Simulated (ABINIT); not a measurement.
Worked example: relaxation of the atoms of AgCl (rock salt with the Ag atom displaced, which lowers the symmetry to I4mm; 2 atoms in the cell) in ABINIT.

Computed with PBE, norm-conserving pseudopotentials (PseudoDojo nc-sr-05 PBE standard) (plane waves; ABINIT 10.0.3).

This input was run:

```
# AgCl, PseudoDojo nc-sr-05 PBE standard
pp_dirpath "./"
pseudos "Ag.upf, Cl.upf"
acell 3*1.0
rprim
         0.0000000000    5.2177700459    5.2177700459
         5.2177700459    0.0000000000    5.2177700459
         5.2177700459    5.2177700459   -0.0000000000
natom 2
ntypat 2
znucl 47 17
typat 1 2
xred
         0.0271630000    0.0271630000    0.9728370000
         0.5000000000    0.5000000000    0.5000000000
ecut 82 Ry
ixc 11
occopt 3
tsmear 0.02 eV
nband 18
kptopt 1
ngkpt 5 5 5
nshiftk 1
shiftk 0 0 0
nstep 50
tolvrs 1.0e-11
ionmov 2
ntime 40
tolmxf 1.94e-05
prtwf 0
prtden 0
```

Log, with long lists cut:

```
--- !BeginCycle
solver: {iscf: 7, nstep: 50, nline: 4, wfoptalg: 0, }
tolerances: {tolvrs: 1.00E-11, }
...

     iter   Etot(hartree)      deltaE(h)  residm     vres2
 ETOT  1  -171.29471542392    -1.713E+02 1.855E-01 8.997E+01
 ETOT  2  -171.44549152747    -1.508E-01 2.380E-03 1.527E+01
 ETOT  3  -171.44758924367    -2.098E-03 4.847E-04 6.571E-01
 ETOT  4  -171.44763107479    -4.183E-05 3.075E-04 3.024E-01
 ETOT  5  -171.44765746308    -2.639E-05 1.828E-04 6.429E-02
   [... 2 lines left out ...]
 ETOT  8  -171.44766915984    -7.714E-10 1.053E-04 1.613E-07
 ETOT  9  -171.44766915986    -2.456E-11 6.805E-05 1.890E-08
 ETOT 10  -171.44766915987    -3.524E-12 6.567E-05 1.464E-10
 ETOT 11  -171.44766915986     1.847E-12 4.308E-05 5.656E-12
 At SCF step   11       vres2   =  5.66E-12 < tolvrs=  1.00E-11 =>converged.

 Cartesian components of stress tensor (hartree/bohr^3)
  sigma(1 1)= -7.59922463E-05  sigma(3 2)=  0.00000000E+00
  sigma(2 2)= -7.59922463E-05  sigma(3 1)=  0.00000000E+00
  sigma(3 3)= -1.16243536E-04  sigma(2 1)=  0.00000000E+00

---OUTPUT-----------------------------------------------------------------------

 Cartesian coordinates (xcart) [bohr]
  5.21777004590000E+00  5.21777004590000E+00  2.83460575513563E-01
  5.21777004590000E+00  5.21777004590000E+00  5.21777004590000E+00
 Reduced coordinates (xred)
  2.71630000000000E-02  2.71630000000000E-02  9.72837000000000E-01
  5.00000000000000E-01  5.00000000000000E-01  5.00000000000000E-01
 Cartesian forces (fcart) [Ha/bohr]; max,rms= 4.32947E-03 2.49962E-03 (free atoms)
   [... lines left out ...]
 At Broyd/MD step   5, gradients are converged :
 Fermi (or HOMO) energy (hartree) =   0.19293   Average Vxc (hartree)=  -0.37876
total_energy        : -1.71448239596961E+02
   [... lines left out ...]
...

     1       -0.013576880241     -0.013576880241      0.013576880241
     2        0.013576880241      0.013576880241     -0.013576880241

-Cartesian components of stress tensor (GPa)         [Pressure=  2.2353E+00 GPa]
- sigma(1 1)= -2.23527240E+00  sigma(3 2)=  0.00000000E+00
- sigma(2 2)= -2.23527240E+00  sigma(3 1)=  0.00000000E+00
- sigma(3 3)= -2.23527419E+00  sigma(2 1)=  0.00000000E+00

 Calculation completed.
```

The run converged. 

Summary of the result:
```
Quantity                                               Result
------------------------------------------------  -----------
Free energy E − TS                                -4665.34 eV
Top of the valence band (on the code's own zero)      4.70 eV
Gap on the k-point mesh                               1.06 eV
Pressure                                             2.24 GPa
Relaxation steps                                            5
```

The starting cell has typed, rounded lattice constants, without a prior relaxation at this level. Its lattice was rescaled by up to half a per cent. For this run, on top of that: one atom moved by 0.15 angstrom. The relaxation, at fixed cell, brings the atoms back to the rock-salt arrangement, so the results are those of rock salt at this lattice constant.

Cost on one core of a shared machine: roughly 2 min.
